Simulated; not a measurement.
**Convergence test for BaIrF6 (R-3, 8 atoms in the cell)**

```yaml
crystal:
  lattice:
    - [3.69825, 2.13519, 2.42753]
    - [-3.69825, 2.13519, 2.42753]
    - [0.00000, -4.27037, 2.42753]
  atoms:
    - { symbol: Ir, position: [0.00000, 0.00000, 0.00000] }
    - { symbol: F, position: [0.23690, 0.32360, 0.93150] }
    - { symbol: F, position: [0.93150, 0.23690, 0.32360] }
    - { symbol: F, position: [0.32360, 0.93150, 0.23690] }
    - { symbol: F, position: [0.76310, 0.67640, 0.06850] }
    - { symbol: F, position: [0.06850, 0.76310, 0.67640] }
    - { symbol: F, position: [0.67640, 0.06850, 0.76310] }
    - { symbol: Ba, position: [0.50000, 0.50000, 0.50000] }
```

Computed with r2SCAN, default PAW files made with PBE (plane waves).

The starting cell comes from a database of published, mostly measured structures (it also holds non-ambient and calculated ones), without a prior relaxation at this level. Spin polarisation is off; with an odd number of electrons in the cell that forces a metal, and a magnetic state may lie lower. The program's pressure includes its estimate of the finite-basis (Pulay) stress.

Held fixed: basis.ecutwfc = 500 eV; kpoints.mp_grid.shift = 0.5 0.5 0.5; hamiltonian.xc = r2scan; hamiltonian.pseudopotentials = {kind: paw} (the program's default PAW files); scf.occupations.method = methfessel_paxton; scf.occupations.width = 0.2 eV.

ΔF is the free energy per atom less that of the last row (14 14 14).

```json
[
 {"kpoints.mp_grid.grid": "1 1 1", "ΔF (meV/atom)": "46.3", "pressure (GPa)": "1.86", "largest force (eV/Å)": "0.346", "k-points": "1", "iterations": "10"},
 {"kpoints.mp_grid.grid": "2 2 2", "ΔF (meV/atom)": "1.32", "pressure (GPa)": "0.80", "largest force (eV/Å)": "0.239", "k-points": "2", "iterations": "9"},
 {"kpoints.mp_grid.grid": "3 3 3", "ΔF (meV/atom)": "0.09", "pressure (GPa)": "0.78", "largest force (eV/Å)": "0.229", "k-points": "6", "iterations": "10"},
 {"kpoints.mp_grid.grid": "4 4 4", "ΔF (meV/atom)": "-0.01", "pressure (GPa)": "0.77", "largest force (eV/Å)": "0.229", "k-points": "12", "iterations": "10"},
 {"kpoints.mp_grid.grid": "5 5 5", "ΔF (meV/atom)": "0.00", "pressure (GPa)": "0.77", "largest force (eV/Å)": "0.229", "k-points": "23", "iterations": "10"},
 {"kpoints.mp_grid.grid": "6 6 6", "ΔF (meV/atom)": "0.00", "pressure (GPa)": "0.77", "largest force (eV/Å)": "0.229", "k-points": "38", "iterations": "10"},
 {"kpoints.mp_grid.grid": "7 7 7", "ΔF (meV/atom)": "0.00", "pressure (GPa)": "0.77", "largest force (eV/Å)": "0.229", "k-points": "60", "iterations": "9"},
 {"kpoints.mp_grid.grid": "8 8 8", "ΔF (meV/atom)": "0.00", "pressure (GPa)": "0.77", "largest force (eV/Å)": "0.229", "k-points": "88", "iterations": "10"},
 {"kpoints.mp_grid.grid": "9 9 9", "ΔF (meV/atom)": "0.00", "pressure (GPa)": "0.77", "largest force (eV/Å)": "0.229", "k-points": "125", "iterations": "10"},
 {"kpoints.mp_grid.grid": "11 11 11", "ΔF (meV/atom)": "0.00", "pressure (GPa)": "0.77", "largest force (eV/Å)": "0.229", "k-points": "226", "iterations": "10"},
 {"kpoints.mp_grid.grid": "14 14 14", "ΔF (meV/atom)": "0.00", "pressure (GPa)": "0.77", "largest force (eV/Å)": "0.229", "k-points": "462", "iterations": "10"}
]
```

Energy within 0.5 meV/atom of the last row: from kpoints.mp_grid.grid = 3 3 3 on; the one before it is off by 1.3 meV/atom.

Largest force within 0.02 eV/Å of the last row: from kpoints.mp_grid.grid = 2 2 2 on; the one before it is off by 0.12 eV/Å. The value it settles on is 0.229 eV/Å at this level of theory and with the other settings as held.

Keys are those of the program.
